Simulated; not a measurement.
System: interstitial C in epsilon TaN (neutral cell). The step: C moves alone to another site; the atom moves 2.23 Å along (0.25, 0.49, 0.00) of the unit cell; the moving atom starts with neighbours 4 N at 2.42, 2 N at 2.49; 2 Ta at 2.01, 2 Ta at 2.03 Å and ends with 4 N at 2.42, 2 N at 2.49; 2 Ta at 2.01, 2 Ta at 2.03 Å. DFT values are from the program (plane-wave PAW, 420 eV unless said) in a cell of 72 host sites, spin-restricted, static, with no finite-size correction. Sites that were not tried may lie lower. For the PBE band: the saddle point's order was not checked, and it lies on a symmetry element of the cell, where a band can be held.

```csv
Level,Forward barrier (eV),Cost of the band or of the saddle's single point
"CHGNet universal potential (has no charge state), its own band",0.29,-
"PBE, a 2×2×2 k-point mesh shifted by half a step along c, band relaxed",2.25,very roughly 90 core-minutes
"PBE, a 3×3×3 k-point mesh shifted by half a step along c, same geometries",1.99,very roughly 10 core-minutes
"r2SCAN at 500 eV, a 2×2×2 k-point mesh shifted by half a step along c, same geometries",…,roughly 6 core-minutes
```

What belongs in the gaps?


- r2SCAN at 500 eV, a 2×2×2 k-point mesh shifted by half a step along c, same geometries, Forward barrier (eV): 2.33

The program is a quantum-chemistry and plane-wave code.
